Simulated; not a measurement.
# Li with two functionals, uniaxial strain ε_yy = +0.69 %

Start from Li in the bcc (W type) structure (space group Im-3m, No. 229; a = 3.4352 Å; relaxed with 0.1 eV smearing). Axes: x, y, z lie along the cube axes.

(Cell as relaxed with PBE.)

Levels (PAW): PBE (420 eV, without spin-orbit coupling); r2SCAN (500 eV, no spin-orbit coupling).

Each level relaxes its own structure.

| base | PBE | r2SCAN |
|---|---|---|
| volume per atom | 20.27 Å³ | 21.03 Å³ |
| lattice parameter a | 3.435 Å | 3.477 Å |
| band gap | zero | zero |

One thing is altered: uniaxial strain ε_yy = +0.69 %, all other strain components held at zero; the atoms relax in the strained cell.

```tsv
quantity	PBE	r2SCAN
energy relative to the base (free energy F)	0.0 meV/atom	___
stress (xx, yy, zz, yz, xz, xy; compression positive)	(-0.1, -0.1, -0.1, 0.0, 0.0, 0.0) GPa	___
shortest interatomic distance	2.982 Å	___
```

**Question.** What does r2SCAN give?

**Answer.** 
- energy relative to the base (free energy F), r2SCAN: 0.0 meV/atom
- stress (xx, yy, zz, yz, xz, xy; compression positive), r2SCAN: (-0.1, -0.1, -0.1, 0.0, 0.0, 0.0) GPa
- shortest interatomic distance, r2SCAN: 3.019 Å

PBE's shortest interatomic distance lies 0.037 Å below r2SCAN's (1.2 %); the two agree on the energy relative to the base and stress. Neither level is exact; r2SCAN is the comparison here, not a measurement.

Stability against distortions was not tested.
